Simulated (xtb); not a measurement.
xtb 6.7.1, GFN1-xTB: Sn(Vi)2(OEt)(NH2) (C=[CH][Sn]([NH2])([CH]=C)[O]CC), 22 atoms. The geometry is a generated start, not checked to be a minimum at this level.

```json
{
  "run_flags": "--grad",
  "method": "GFN1-xTB",
  "--acc": "1 (default)",
  "--etemp (K)": "300 (default)",
  "basis_functions": "68",
  "valence_electrons": "52"
}
```

```xyz
22

C     -2.7345     2.3917    -0.7111
C     -1.4943     1.9865    -0.8873
Sn    -0.7299     0.0372    -0.2762
N     -0.7484    -1.5141    -1.6455
C     -1.4390    -0.8299     1.5913
C     -1.6965    -2.1128     1.7463
O      1.2147     0.5217    -0.1720
C      2.2693    -0.3381     0.1474
C      3.5548     0.4762     0.1791
H     -3.0624     3.3707    -1.0321
H     -3.4859     1.7780    -0.2428
H     -0.7581     2.6267    -1.3531
H     -1.6578    -1.6715    -2.0625
H     -0.1085    -1.3445    -2.4122
H     -1.5542    -0.1345     2.4110
H     -2.0330    -2.5154     2.6927
H     -1.5868    -2.8159     0.9375
H      2.1094    -0.8082     1.1260
H      2.3544    -1.1399    -0.5958
H      4.3906    -0.1545     0.4690
H      3.4508     1.2889     0.8923
H      3.7453     0.9018    -0.8020
```

One run each on 1 thread. Values of broydamp tried: 0.02, 0.05, 0.1, 0.2, 0.4 (default), 0.6, 0.8, 1.

Q: Which value of broydamp needs the fewest SCC iterations, and what happens away from it?

A: Fewest SCC iterations, within one of each other: 0.4 (default) with 10, 0.6 with 11. The count rises to 20 at 0.02. All converge to one solution.

```tsv
broydamp	SCC iterations	end
0.02	20	same solution
0.05	17	same solution
0.1	15	same solution
0.2	12	same solution
0.4 (default)	10	same solution
0.6	11	same solution
0.8	13	same solution
1	14	same solution
```
